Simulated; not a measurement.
Given:

```yaml
crystal:
  lattice:
    - [4.49340, 0.00000, 0.00000]
    - [2.24670, 3.89140, 0.00000]
    - [2.24670, -1.29713, 3.69909]
  atoms:
    - { symbol: K, position: [0.00000, 0.00000, 0.00000] }
    - { symbol: Cl, position: [0.00000, 0.50000, 0.50000] }
```

No spin polarisation.

Method: Kohn–Sham DFT with the PBE functional, run with PAW and 420 eV plane waves, no spin-orbit coupling. Settings: 9×9×9 k-points, 0.05 eV Fermi–Dirac smearing.

Problem. Predict the electron mass, valence-band top at Γ and gap character.

Solution. The electron mass is 0.45 mₑ (at Γ). The valence-band top at Γ (three highest levels, from the VBM) is 0.00, 0.00, -0.02 eV and the gap character is direct at Γ.

The cells carry an imposed strain or load. Effective masses come from finite differences of ±0.01 Å⁻¹. Whether these cells are dynamically stable was not tested. The cell was made from KCl in the rock salt structure (space group Fm-3m, No. 225) by this change: biaxial strain −0.42 %, plane normal [111], relaxed out of plane.
